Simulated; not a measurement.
```
CELL_PARAMETERS angstrom
      4.29921     0.00000     0.00000
      0.00000     6.08000     0.00000
      0.00000     0.00000    36.54526
ATOMIC_POSITIONS crystal
  Ga 0.00000 0.03303 0.00611
  As 0.50000 0.25425 0.99774
  Ga 0.50000 0.49728 0.05336
  As 0.00000 0.73955 0.05422
  Ga 0.00000 0.00045 0.10859
  As 0.50000 0.24377 0.10837
  Ga 0.50000 0.49963 0.16274
  As 0.00000 0.74296 0.16282
  Ga 0.00000 0.00030 0.21718
  As 0.50000 0.24340 0.21720
  Ga 0.50000 0.50002 0.27157
  As 0.00000 0.74320 0.27153
  Ga 0.00000 0.00003 0.32593
  As 0.50000 0.24322 0.32596
  Ga 0.50000 0.50003 0.38034
  As 0.00000 0.74322 0.38031
  Ga 0.00000 0.00002 0.43469
  As 0.50000 0.24320 0.43474
  Ga 0.50000 0.50030 0.48909
  As 0.00000 0.74340 0.48907
  Ga 0.00000 0.99963 0.54353
  As 0.50000 0.24296 0.54345
  Ga 0.50000 0.50045 0.59768
  As 0.00000 0.74377 0.59790
  Ga 0.00000 0.99728 0.65291
  As 0.50000 0.23955 0.65205
  Ga 0.50000 0.53303 0.70016
  As 0.00000 0.75425 0.70852
  Cu 0.00000 0.98323 0.76027
  I  0.50000 0.25464 0.76531
  Cu 0.50000 0.50983 0.82366
  I  0.00000 0.76120 0.82378
  Cu 0.00000 0.00983 0.88261
  I  0.50000 0.26120 0.88249
  Cu 0.50000 0.48323 0.94600
  I  0.00000 0.75464 0.94096
```

The numbers are results of PBE (plane waves to 420 eV, PAW), not measurements. No spin–orbit coupling; PBE gaps are too small against experiment; with elements this heavy it can move edges by tenths of an eV. Its k-point mesh 7×5×1, Fermi–Dirac width 0.01 eV.

### Question
This cell holds two materials in layers. Name them, and give its gap.

### Answer
A (110) superlattice of 14 layers of GaAs and 4 of CuI (both in the zinc blende type), in-plane lattice that of CuI; the cell holds Ga14As14Cu4I4.
- strain of bulk GaAs held on this lattice, in plane and along the normal: +5.82 %, then -2.12 %
- PBE gap of the superlattice over the mesh and listed points off it: 0.06 eV (an upper bound: between these points the gap may be smaller or closed)
